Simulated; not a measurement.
```yaml
crystal:
  lattice:
    - [5.73560, 0.00000, 0.00000]
    - [0.00000, 5.68169, 0.00000]
    - [0.00000, 0.00000, 5.73560]
  atoms:
    - { symbol: Cs, position: [0.00000, 0.00000, 0.00000] }
    - { symbol: Pb, position: [0.50000, 0.50000, 0.50000] }
    - { symbol: Cl, position: [0.00000, 0.50000, 0.50000] }
    - { symbol: Cl, position: [0.50000, 0.50000, 0.00000] }
    - { symbol: Cl, position: [0.50000, 0.00000, 0.50000] }
```

No spin polarisation.

Method: PBE/PAW, scalar-relativistic without spin-orbit coupling. Γ-centred 6×6×6 mesh, Fermi–Dirac width 0.05 eV.

Task: Predict the band gap and gap character.

Result: The band gap is 2.15 eV and the gap character is direct at A.

With Pb present, leaving out spin-orbit coupling can change the band edges. The cells carry an imposed strain or load. Whether these cells are dynamically stable was not tested. The cell was made from CsPbCl₃ in the cubic perovskite structure (space group Pm-3m, No. 221) by this change: uniaxial strain ε_yy = −0.94 %. Many cubic perovskites are stable only at high temperature; tilts and polar distortions were not tested. This is not the structure that CsPbCl3 has at room temperature and ambient pressure.
